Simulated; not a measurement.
# CdGa2Se4, response to strain

Take CdGa$_{2}$Se$_{4}$ (space group I-4, No. 82) as the base.

```xyz
7
Lattice="-2.8631 2.8631 5.3905 2.8631 -2.8631 5.3905 2.8631 2.8631 -5.3905" Properties=species:S:1:pos:R:3 pbc="T T T"
Se     1.5862     1.4632     1.5078
Se     1.4632     4.1401    -1.5078
Se     1.2769     1.3999     6.8983
Se     1.3999    -1.2769     3.8827
Ga     0.0000     2.8631     2.6952
Ga     0.0000     0.0000     5.3905
Cd     0.0000     0.0000     0.0000
```

Cartesian axes are those of the cell as printed.

Strains are applied to the cell and any free atomic positions relax; under biaxial strain the out-of-plane vector relaxes too.

Computed with PBEsol/PAW, scalar-relativistic without spin-orbit coupling.

Notes on the quantities. energy relative to the base: free energy F.

```tsv
change	out-of-plane strain	energy relative to the base	shortest interatomic distance
base	–	0 meV/atom	2.422 Å
biaxial strain −3.00 %, plane normal [001], relaxed out of plane	+3.31 %	+6.4 meV/atom	2.414 Å
biaxial strain −2.25 %, plane normal [001], relaxed out of plane	?	?	?
biaxial strain −1.50 %, plane normal [001], relaxed out of plane	+1.69 %	+1.5 meV/atom	2.418 Å
biaxial strain −0.75 %, plane normal [001], relaxed out of plane	+0.86 %	+0.4 meV/atom	2.420 Å
```

Complete the table.


- biaxial strain −2.25 %, plane normal [001], relaxed out of plane, out-of-plane strain: +2.51 %
- biaxial strain −2.25 %, plane normal [001], relaxed out of plane, energy relative to the base: +3.5 meV/atom
- biaxial strain −2.25 %, plane normal [001], relaxed out of plane, shortest interatomic distance: 2.416 Å

No phonon test of stability was made.
